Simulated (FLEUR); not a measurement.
A self-consistent single point of Sn (P-1, 2 atoms in the cell) with FLEUR.

Level of theory: PBE, all-electron FLAPW (FLEUR), scalar-relativistic valence.

The change in words: atoms moved at random. Reference geometry:
```
CELL_PARAMETERS angstrom
     -2.91500     2.91500     1.59000
      2.91500    -2.91500     1.59000
      2.91500     2.91500    -1.59000
ATOMIC_POSITIONS crystal
  Sn 0.25000 0.75000 0.50000
  Sn 0.00000 0.00000 0.00000
```

Reference input (self-consistent single point, DFT, PBE, all-electron FLAPW (FLEUR), scalar-relativistic valence): Kmax = 3.8 1/bohr; GmaxXC = 15.2 1/bohr; xcFunctional = pbe; jspins = 1; l_soc = F; mode = gauss; fermiSmearingEnergy = 0.00367493 Htr; mesh (inpgen div1-3) = 8 8 8; inpgen gamma flag = true; Gmax = 15.2 1/bohr; numbands = 0; maxIterBroyd = 99. This run's input differs from it in these lines:

```diff
@@ -10,4 +10,4 @@
 2
-50 0.2500000000 0.7500000000 0.5000000000
-50 0.0000000000 0.0000000000 0.0000000000
+50 0.2558800000 0.7468560000 0.5021690000
+50 -0.0058800000 0.0031440000 -0.0021690000
 
@@ -65,4 +65,4 @@
       <atomGroup species="Tin (Sn)">
-         <relPos label="                   1">1.000/8.000 -1.000/8.000 1.000/4.000</relPos>
-         <relPos label="                   2">-1.000/8.000 1.000/8.000 -1.000/4.000</relPos>
+         <relPos label="                   1">.1308800000 -.1281440000 .2521690000</relPos>
+         <relPos label="                   2">-.1308800000 .1281440000 -.2521690000</relPos>
          <force calculate="T" relaxXYZ="TTT"/>
```

Output, abridged:

```
 Iteration:     1   Distance:       3.12837142 me/bohr^3
 Iteration:     2   Distance:       2.93430980 me/bohr^3
 Iteration:     3   Distance:       1.30852809 me/bohr^3
 Iteration:     4   Distance:       0.13961777 me/bohr^3
 Iteration:     5   Distance:       0.11846043 me/bohr^3
   [... 5 lines left out ...]
 Iteration:    11   Distance:       0.00006866 me/bohr^3
 Iteration:    12   Distance:       0.00001961 me/bohr^3
 Iteration:    13   Distance:       0.00001677 me/bohr^3
 Iteration:    14   Distance:       0.00000422 me/bohr^3
 Reset of history
 Run finished successfully
 Stop message:
   Structural relaxation: new displacements generated

[file out, last iteration]
             iter=     15
[...]
          total density-effective poten   -2.0469198658E+04
          total charge density-energy d   -3.3076435942E+02
 Updated energy parameters for spin:           1
[...]
 fermi energy and band-weighting factors:

[...]
FERMIE:
          first approx. to ef    (T=0)  :   0.283852 htr   (energy of the highest occ. eigenvalue)
          number of occ. states  (T=0)  :       3640
          first approx. to seigv (T=0)  :  -9.101016 htr
          sum of weights of occ. states :  14.000000
          sum of semicore charge        :   0.000000 e
          fermi energy=   0.28410 har   work function=  -7.73079 ev
          number of valence electrons=  28.00000
   [... lines left out ...]
     k-point=  149
     k-point=  150
     k-point=  151
     k-point=  152
     k-point=  153
     k-point=  154
     k-point=  155
     k-point=  156
     k-point=  157
     k-point=  158
     k-point=  159
     k-point=  160
     k-point=  161
     k-point=  162
     k-point=  163
     k-point=  164
     k-point=  165
     k-point=  166
     k-point=  167
      0.004 0.004 0.004 0.004 0.004 0.004 0.004 0.004 0.004 0.004 0.004 0.
```

The run converged in 14 iterations. FLEUR gives forces in its relaxation mode, with a further iteration, so its stop message speaks of a relaxation. Against the reference run the total energy rises by 6.2 meV/atom and the largest force goes from 0.000 to 0.304 eV/Å.

The starting cell has typed, rounded lattice constants, without a prior relaxation at this level. For this run, on top of that: atoms moved at random. Values depend on the basis (sphere radii, cutoffs, local orbitals), which need not be converged.

Cost on one core of a shared machine: roughly 4 min.
